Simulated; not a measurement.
Starting structure for the (311) surface of fcc La in its 1x1 cell, outermost plane spacing 1.59 Å in the ideal cut.

```
CELL_PARAMETERS angstrom
      3.73718     0.00000     0.00000
     -1.86859     6.19741     0.00000
      0.00000     0.00000    26.00000
ATOMIC_POSITIONS crystal
  La 0.72727 0.45455 0.31613
  La 0.45455 0.90909 0.37742
  La 0.18182 0.36364 0.43871
  La 0.90909 0.81818 0.50000
  La 0.63636 0.27273 0.56129
  La 0.36364 0.72727 0.62258
  La 0.09091 0.18182 0.68387
```

All values below come from PBE (plane waves to 420 eV, PAW).

Set-up: 7 atoms, 9.6 Å thick at the start (thin: gaps and levels are the slab's own); mesh 11x6x1; 0.1 eV smearing; dipole correction on; all atoms relaxed; held to the part of the start's symmetry that mesh and held atoms allow; no spin, no spin-orbit, no U.

Q: Which atoms move most when this structure relaxes, how far, and what energy is gained?

A: the energy falls by 0.053 eV. Moves over a fifth of the largest (Å, atoms counted from 1):

| atom | Δx | Δy | Δz |
|---|---|---|---|
| La1 | 0.00 | 0.06 | 0.19 |
| La7 | 0.00 | -0.06 | -0.19 |
| La2 | 0.00 | 0.02 | 0.08 |
| La6 | 0.00 | -0.02 | -0.08 |

Path of the relaxation:

```json
[
 {"step": "1", "E − E_final (eV)": "0.053", "largest force component (eV/Å)": "0.242"},
 {"step": "2", "E − E_final (eV)": "0.009", "largest force component (eV/Å)": "0.102"},
 {"step": "3", "E − E_final (eV)": "0.000", "largest force component (eV/Å)": "0.023"},
 {"step": "4", "E − E_final (eV)": "0.000", "largest force component (eV/Å)": "0.004"}
]
```
